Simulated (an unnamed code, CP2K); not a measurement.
A CP2K input for a self-consistent single point of HfS₂ (P1, 3 atoms in the cell) (DFT PBE, GPW, DZVP-MOLOPT-SR-GTH basis, GTH-PBE potentials (GTH_POTENTIALS)):

```
&GLOBAL
  PROJECT scf
  RUN_TYPE ENERGY_FORCE
  PRINT_LEVEL LOW
&END GLOBAL
&FORCE_EVAL
  METHOD Quickstep
  STRESS_TENSOR ANALYTICAL
  &DFT
    BASIS_SET_FILE_NAME BASIS_MOLOPT
    POTENTIAL_FILE_NAME GTH_POTENTIALS
    &QS
      METHOD GPW
      EPS_DEFAULT 1E-10
    &END QS
    &MGRID
      CUTOFF 500
      REL_CUTOFF 50
      NGRIDS 5
    &END MGRID
    &SCF
      SCF_GUESS ATOMIC
      EPS_SCF 1E-6
      MAX_SCF 100
      ADDED_MOS 5
      &DIAGONALIZATION
        ALGORITHM STANDARD
      &END DIAGONALIZATION
      &MIXING
        METHOD BROYDEN_MIXING
        ALPHA 0.2
        NBUFFER 10
      &END MIXING
    &END SCF
    &KPOINTS
      SCHEME MONKHORST-PACK 7 7 4
      GAMMA_CENTERED T
    &END KPOINTS
    &XC
      &XC_FUNCTIONAL PBE
      &END XC_FUNCTIONAL
    &END XC
    &PRINT
      &MO
        EIGENVALUES T
        OCCUPATION_NUMBERS T
        NDIGITS 8
        FILENAME mo
        &EACH
          QS_SCF 0
        &END EACH
        ADD_LAST NUMERIC
      &END MO
      &MULLIKEN OFF
      &END MULLIKEN
    &END PRINT
  &END DFT
  &SUBSYS
    &CELL
      ABC 3.61709400 3.61709375 6.01801600
      ALPHA_BETA_GAMMA 90.00000000 90.00000000 120.00000231
      PERIODIC XYZ
    &END CELL
    &COORD
      SCALED
      Hf      -0.00234400     0.00082900     0.00229300
      S        0.67404500     0.33402200     0.76359800
      S        0.32829900     0.66514900     0.23410800
    &END COORD
    &KIND Hf
      BASIS_SET DZVP-MOLOPT-SR-GTH
      POTENTIAL GTH-PBE-q12
    &END KIND
    &KIND S
      BASIS_SET DZVP-MOLOPT-SR-GTH
      POTENTIAL GTH-PBE-q6
    &END KIND
  &END SUBSYS
  &PRINT
    &FORCES ON
    &END FORCES
    &STRESS_TENSOR ON
    &END STRESS_TENSOR
  &END PRINT
&END FORCE_EVAL
```

**Question.** Translate this input to the unnamed code.

**Answer.** This is the input that was run; spellings and numerical settings could be chosen otherwise.

Unnamed-code input:
```yaml
# HfS2
crystal:
  lattice:
    - [3.617094, 0.000000, 0.000000]
    - [-1.808547, 3.132495, 0.000000]
    - [0.000000, 0.000000, 6.018016]
  atoms:
    - { symbol: Hf, position: [-0.002344, 0.000829, 0.002293] }
    - { symbol: S, position: [0.674045, 0.334022, 0.763598] }
    - { symbol: S, position: [0.328299, 0.665149, 0.234108] }
basis:
  ecutwfc: 420.0
kpoints:
  mp_grid: { grid: [7, 7, 4] }
hamiltonian:
  xc: pbe
  pseudopotentials: { paw: { folder: ./paw }, kind: paw }
scf:
  occupations: { method: fixed }
output:
  forces: true
  eigenvalues: true
  stress: true
```

Basis settings and potentials, where a program has them, do not carry over. This input uses DFT, PBE, plane waves, PAW files.

The starting cell comes from a database of computed structures (which also holds hypothetical and non-ambient phases and stackings), without a prior relaxation at this level. Its lattice was rescaled by a random factor within 2.5 % of one. For this run, on top of that: atoms moved at random.
